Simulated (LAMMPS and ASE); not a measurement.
Interatomic potentials scored against PBE on 5 thermal frames of Pd (fcc), 32 atoms, from DFT MD at 600 K and 0 GPa (started from the crystal; by its diffusion the run was solid).

Reference: DFT, PBE, plane waves, the unnamed code's default PAW set, run with the unnamed code on a 2x2x2 k-mesh shifted by half a step, without spin polarization; rms force 0.63 eV/Å, static pressure -0.4 GPa, which carries the basis error of a finite cutoff. Potentials ran in LAMMPS and ASE. The MPtrj networks were trained on PBE and PBE+U, and their training set holds relaxations of crystals, many of these compositions among them. Potentials trained on another functional, or fitted to measurement, also carry the gap between that and the reference.

- CHGNet r2SCAN: CHGNet transfer-learned on r2SCAN data
- EMT: effective-medium theory as shipped with ASE
- EAM-type universal-3 set of Foiles, Baskes and Daw: classical MD, LAMMPS pair style eam, the elements' _u3.eam files (universal-3 set of Foiles, Baskes and Daw)
- SevenNet-l3i5: SevenNet-l3i5, trained on MPtrj
- SevenNet-0: SevenNet-0, trained on MPtrj
- fitted Lennard-Jones: Lennard-Jones 12-6 pair potential, with sigma and epsilon fitted to these very forces
- CHGNet 0.3.0: CHGNet 0.3.0, trained on MPtrj (PBE and PBE+U)
- MEAM library.meam-Pd: classical MD, LAMMPS pair style meam, file library.meam (library.meam-Pd)

Task: Which of these can stand in for the reference forces here, and which do worse than predicting no force at all?

Result: Best of all: fitted Lennard-Jones, 13 % of the rms force. Best of those that run as cheap classical or fitted potentials: fitted Lennard-Jones, 13 %. Within 20 %: SevenNet-l3i5, fitted Lennard-Jones. Worse than zero force: MEAM library.meam-Pd. All, as per cent of the rms force: fitted Lennard-Jones 13, SevenNet-l3i5 13, SevenNet-0 28, CHGNet 0.3.0 30, EAM-type universal-3 set of Foiles, Baskes and Daw 34, EMT 36, CHGNet r2SCAN 74, MEAM library.meam-Pd 134.

Caution: the potential MEAM library.meam-Pd is a first-neighbour MEAM set with a 4 Å cutoff, used here without a parameter file and away from the static properties it was fitted to.
